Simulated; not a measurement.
# NaF with two functionals, Ce on a Na site

The reference is a 16-atom supercell of NaF in the rock salt structure (space group Fm-3m, No. 225; a = 4.7016 Å) at its relaxed geometry.

(Cell as relaxed with PBE.)

Levels (PAW): PBE (420 eV, no spin-orbit coupling); r2SCAN (500 eV, scalar-relativistic without spin-orbit coupling).

Each level relaxes its own structure.

It is then changed as follows: a neutral Ce on a Na site, atoms relaxed at fixed cell, starting from a slightly rattled geometry.

```csv
quantity,PBE,r2SCAN
largest displacement of a host atom from its site in the perfect cell,0.17 Å,0.20 Å
pressure,8.9 GPa,9.2 GPa
```

PBE's largest displacement of a host atom from its site in the perfect cell lies 0.03 Å below r2SCAN's; PBE's pressure lies 0.3 GPa below r2SCAN's. The two relaxed structures differ in symmetry (P1 with PBE, Cm with r2SCAN), so these small differences may come from different local minima or f states and not from the functional alone. Neither level is exact; r2SCAN is the comparison here, not a measurement.

The magnetic state is the one reached from the starting moments; the real material's order can differ, and small cells can't hold many antiferromagnetic ones. Open 4f shells without U are poorly described, and the f state was not checked. The cell is small, so the values are those of an ordered compound at a high defect concentration; dilute-limit values will differ. A case with no gap was solved on a k-mesh chosen for an insulator, which is coarse for it. No Hubbard U is applied, and correlation can decide whether such a compound is a metal.
